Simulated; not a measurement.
Start from PbTiO3 (space group P4mm, No. 99; a = 3.860 Å, c = 4.260 Å).

The change: cell and atoms relaxed at a pressure of 9 GPa.

Levels (PAW): PBEsol (420 eV, no spin-orbit coupling); r2SCAN (500 eV, without spin-orbit coupling); HSE06 (420 eV, no spin-orbit coupling).

One geometry, relaxed with PBEsol, under each level:

| level | band gap | lowest conduction level above the VBM at special points | pressure |
|---|---|---|---|
| PBEsol | 1.53 eV | Z 1.53 eV; Γ 1.53 eV; X 2.10 eV; R 3.22 eV | 9.00 GPa |
| r2SCAN | … | … | … |
| HSE06 | 2.69 eV | Z 2.69 eV; Γ 2.69 eV; X 3.24 eV | – |

### Question
Give the withheld r2SCAN results.

### Answer

- r2SCAN, band gap: 1.87 eV
- r2SCAN, lowest conduction level above the VBM at special points: Z 1.87 eV; Γ 1.87 eV; X 2.42 eV; R 3.53 eV
- r2SCAN, pressure: 11.87 GPa

Single points use the geometry relaxed with PBEsol. Their cutoffs differ, which shifts pressures a little. HSE06 was sampled on its mesh, a few special points and the semilocal edge points, so its gap is an upper bound. With Pb present, leaving out spin-orbit coupling can change the band edges. Load acts through the strain it causes; cell and atoms are relaxed under it. Stability against distortions was not tested. No other phases were tried under pressure. The final runs are not spin-polarised.
